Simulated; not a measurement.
The reference is HfS₂ in the CdI2 type structure (space group P-3m1, No. 164; a = 3.6057 Å, c = 5.7676 Å; layered, stacked along the Cartesian z axis).

Method: plane-wave PAW DFT at the PBE-D3(BJ) level (unnamed code 420 eV), no spin-orbit coupling.

For the base:

The gap character is indirect, from just off Γ to L (the top valence band is almost flat there, with Γ less than 1 meV below the maximum). The shortest interatomic distance comes out as 2.541 Å and the width of the top valence band comes out as 2.10 eV. The band gap is 0.85 eV.

Perturbation: hydrostatic tension (pressure −1 GPa).

Problem. What happens to the gap character, shortest interatomic distance, width of the top valence band and band gap?

Solution. The gap stays indirect with the conduction band minimum at L, but the valence band maximum moves further from Γ, to k = (0, 0.091, 0) in the run's primitive reciprocal basis, with Γ now about 0.02 eV below it; the shortest interatomic distance increases by 0.007 Å to 2.548 Å; the width of the top valence band falls by 0.17 eV (2.10 eV → 1.93 eV); the band gap increases by 0.18 eV (0.85 eV → 1.03 eV).

Spin-orbit coupling, missing from the scalar runs, can matter with Hf. Load acts through the strain it causes; cell and atoms are relaxed under it. No phonon test of stability was made.
